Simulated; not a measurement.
Start of a relaxation of (BP)10/(AlN)8 zinc blende (110) superlattice on AlN (AlN held in this type, which need not be the stable form):

```yaml
crystal:
  lattice:
    - [3.11347, 0.00000, 0.00000]
    - [0.00000, 4.40308, 0.00000]
    - [0.00000, 0.00000, 28.92340]
  atoms:
    - { symbol: B, position: [0.00000, 0.00000, 0.00000] }
    - { symbol: P, position: [0.50000, 0.25000, 0.00000] }
    - { symbol: B, position: [0.50000, 0.50000, 0.05694] }
    - { symbol: P, position: [0.00000, 0.75000, 0.05694] }
    - { symbol: B, position: [0.00000, 0.00000, 0.11388] }
    - { symbol: P, position: [0.50000, 0.25000, 0.11388] }
    - { symbol: B, position: [0.50000, 0.50000, 0.17083] }
    - { symbol: P, position: [0.00000, 0.75000, 0.17083] }
    - { symbol: B, position: [0.00000, 0.00000, 0.22777] }
    - { symbol: P, position: [0.50000, 0.25000, 0.22777] }
    - { symbol: B, position: [0.50000, 0.50000, 0.28471] }
    - { symbol: P, position: [0.00000, 0.75000, 0.28471] }
    - { symbol: B, position: [0.00000, 0.00000, 0.34165] }
    - { symbol: P, position: [0.50000, 0.25000, 0.34165] }
    - { symbol: B, position: [0.50000, 0.50000, 0.39859] }
    - { symbol: P, position: [0.00000, 0.75000, 0.39859] }
    - { symbol: B, position: [0.00000, 0.00000, 0.45554] }
    - { symbol: P, position: [0.50000, 0.25000, 0.45554] }
    - { symbol: B, position: [0.50000, 0.50000, 0.51248] }
    - { symbol: P, position: [0.00000, 0.75000, 0.51248] }
    - { symbol: Al, position: [0.00000, 0.00000, 0.56786] }
    - { symbol: N, position: [0.50000, 0.25000, 0.56786] }
    - { symbol: Al, position: [0.50000, 0.50000, 0.62168] }
    - { symbol: N, position: [0.00000, 0.75000, 0.62168] }
    - { symbol: Al, position: [0.00000, 0.00000, 0.67550] }
    - { symbol: N, position: [0.50000, 0.25000, 0.67550] }
    - { symbol: Al, position: [0.50000, 0.50000, 0.72933] }
    - { symbol: N, position: [0.00000, 0.75000, 0.72933] }
    - { symbol: Al, position: [0.00000, 0.00000, 0.78315] }
    - { symbol: N, position: [0.50000, 0.25000, 0.78315] }
    - { symbol: Al, position: [0.50000, 0.50000, 0.83697] }
    - { symbol: N, position: [0.00000, 0.75000, 0.83697] }
    - { symbol: Al, position: [0.00000, 0.00000, 0.89080] }
    - { symbol: N, position: [0.50000, 0.25000, 0.89080] }
    - { symbol: Al, position: [0.50000, 0.50000, 0.94462] }
    - { symbol: N, position: [0.00000, 0.75000, 0.94462] }
```

Calculation: PBE (plane waves to 420 eV, PAW). No spin–orbit coupling. Its k-point mesh 8×6×1, Fermi–Dirac width 0.01 eV.

Held fixed: cell quantities a, b, angles; free forces relaxed under 0.02 eV/Å.

Task: What does it relax into, and how much energy is released?

Result: The energy falls by 3.737 eV, and the end has space group Pmn2_1, which the start had and the run cannot lower.

```yaml
crystal:
  lattice:
    - [3.11347, 0.00000, 0.00000]
    - [0.00000, 4.40308, 0.00000]
    - [0.00000, 0.00000, 28.77598]
  atoms:
    - { symbol: B, position: [0.00000, 0.95444, 0.99733] }
    - { symbol: P, position: [0.50000, 0.21220, 0.00472] }
    - { symbol: B, position: [0.50000, 0.45359, 0.06048] }
    - { symbol: P, position: [0.00000, 0.70816, 0.05695] }
    - { symbol: B, position: [0.00000, 0.95397, 0.11426] }
    - { symbol: P, position: [0.50000, 0.20800, 0.11603] }
    - { symbol: B, position: [0.50000, 0.45290, 0.17213] }
    - { symbol: P, position: [0.00000, 0.70731, 0.17109] }
    - { symbol: B, position: [0.00000, 0.95307, 0.22766] }
    - { symbol: P, position: [0.50000, 0.20749, 0.22838] }
    - { symbol: B, position: [0.50000, 0.45307, 0.28482] }
    - { symbol: P, position: [0.00000, 0.70749, 0.28410] }
    - { symbol: B, position: [0.00000, 0.95290, 0.34035] }
    - { symbol: P, position: [0.50000, 0.20731, 0.34139] }
    - { symbol: B, position: [0.50000, 0.45397, 0.39822] }
    - { symbol: P, position: [0.00000, 0.70800, 0.39645] }
    - { symbol: B, position: [0.00000, 0.95359, 0.45199] }
    - { symbol: P, position: [0.50000, 0.20816, 0.45553] }
    - { symbol: B, position: [0.50000, 0.45444, 0.51515] }
    - { symbol: P, position: [0.00000, 0.71220, 0.50776] }
    - { symbol: Al, position: [0.00000, 0.05583, 0.56862] }
    - { symbol: N, position: [0.50000, 0.29930, 0.56570] }
    - { symbol: Al, position: [0.50000, 0.55694, 0.62009] }
    - { symbol: N, position: [0.00000, 0.80444, 0.62211] }
    - { symbol: Al, position: [0.00000, 0.05582, 0.67561] }
    - { symbol: N, position: [0.50000, 0.30559, 0.67448] }
    - { symbol: Al, position: [0.50000, 0.55552, 0.72885] }
    - { symbol: N, position: [0.00000, 0.80543, 0.72956] }
    - { symbol: Al, position: [0.00000, 0.05552, 0.78362] }
    - { symbol: N, position: [0.50000, 0.30543, 0.78292] }
    - { symbol: Al, position: [0.50000, 0.55582, 0.83687] }
    - { symbol: N, position: [0.00000, 0.80559, 0.83799] }
    - { symbol: Al, position: [0.00000, 0.05694, 0.89239] }
    - { symbol: N, position: [0.50000, 0.30444, 0.89037] }
    - { symbol: Al, position: [0.50000, 0.55583, 0.94385] }
    - { symbol: N, position: [0.00000, 0.79930, 0.94678] }
```
